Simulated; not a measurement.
Start of a relaxation of zinc blende GaSb, (110) cell, strained to HgTe (held in plane at the lattice of HgTe) (the substrate's cell is 0.1 % off cubic on its mesh, so the two in-plane strains differ):

```
CELL_PARAMETERS angstrom
      4.70479     0.00000     0.00000
      0.00000     6.64618     0.00000
      0.00000     0.00000     4.17638
ATOMIC_POSITIONS crystal
  Ga 0.00000 0.00000 0.00000
  Sb 0.50000 0.25000 0.00000
  Ga 0.50000 0.50000 0.50000
  Sb 0.00000 0.75000 0.50000
```

These are PBE (plane waves to 420 eV, PAW) values and carry that method's errors. Scalar-relativistic, without spin–orbit coupling. Its k-point mesh 7×5×8, Fermi–Dirac width 0.01 eV.

Held fixed: cell quantities a, b, angles; free forces relaxed under 0.01 eV/Å.

Problem. What does it relax into, and how much energy is released?

Solution. The energy falls by 0.060 eV, and the end has space group Imm2, which the start had and the run cannot lower.

```
CELL_PARAMETERS angstrom
      4.70479     0.00000     0.00000
      0.00000     6.64618     0.00000
      0.00000     0.00000     4.25888
ATOMIC_POSITIONS crystal
  Ga 0.00000 0.00564 0.00000
  Sb 0.50000 0.24436 0.00000
  Ga 0.50000 0.50564 0.50000
  Sb 0.00000 0.74436 0.50000
```
